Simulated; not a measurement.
Levels about the gap of amorphous Si24O48Pt (73 atoms in a cell of 1101 Å³, 2.47 g/cm³; zone centre alone, so wide bands show as single levels with stretches between that a denser mesh fills), at the geometry that PBE relaxed, where it gives -1.8 GPa on a denser mesh. The participation number counts the atoms over which a state spreads; weights are charges in smoothed Voronoi cells. The levels come from a single point, so bond lengths are those of that geometry. Method of the levels: PBE, scalar-relativistic without spin-orbit coupling. Sampling: the zone centre alone; Fermi-Dirac width 0.02 eV; no spin polarisation. At PBE the levels at both edges of the gap are localised (band-tail or defect states), and the nearest spread-out levels lie 5.5 eV apart at the zone centre.

The cell was made by melting and quenching with the CHGNet potential and then relaxed with DFT. O atoms were pushed apart under 1.9 Å during the dynamics, to hinder bonds among them. The hot cell started wider than the set density and was brought back towards it in steps. It is the lowest in DFT energy of 2 quenches. It is a model cell: composition and starting density were chosen by hand, and all elements were melted together. No dispersion term was used. Its density started from a set value of 2.47 and ended at 2.47 g/cm³. The quench (nominally 400 K/ps over its main leg) was far faster than any real one, so the model tends to hold more defects than a real film. Values belong to this one cell and scatter from quench to quench. The volume was held where the preparation left it, at a PBE pressure of -1.8 GPa (tension). Stress components on the final sampling reach 2.7 GPa.

```
E - E(highest filled), eV  filling  participation number        largest on  weight O  weight Pt  weight Si
-------------------------  -------  --------------------  ----------------  --------  ---------  ---------
-1.95                       filled                  15.0   O, 2 neighbours      0.96       0.00       0.03
-1.88                       filled                  25.3   O, 2 neighbours      0.89       0.06       0.05
-1.62                       filled                   7.7   O, 2 neighbours      0.68       0.22       0.10
-0.77                       filled                   1.7  Pt, 3 neighbours      0.19       0.77       0.05
-0.33                       filled                   1.9  Pt, 3 neighbours      0.26       0.71       0.03
-0.08                       filled                   2.0  Pt, 3 neighbours      0.28       0.69       0.03
0.00                        filled                   2.2  Pt, 3 neighbours      0.29       0.67       0.04
2.25                         empty                   5.0  Pt, 3 neighbours      0.37       0.36       0.27
3.58                         empty                  62.8  Si, 4 neighbours      0.68       0.03       0.30
4.54                         empty                  11.2  Pt, 3 neighbours      0.54       0.20       0.26
4.80                         empty                  23.9  Pt, 3 neighbours      0.58       0.09       0.33
5.11                         empty                  35.9   O, 2 neighbours      0.62       0.04       0.34
5.19                         empty                  50.0   O, 2 neighbours      0.65       0.02       0.33
5.42                         empty                  44.2  Si, 4 neighbours      0.67       0.01       0.32
```

Most localised among these is the filled level at -0.77 eV, on a Pt atom, which has 3 neighbours (O 1.96 Å, O 2.13 Å, Si 2.21 Å).
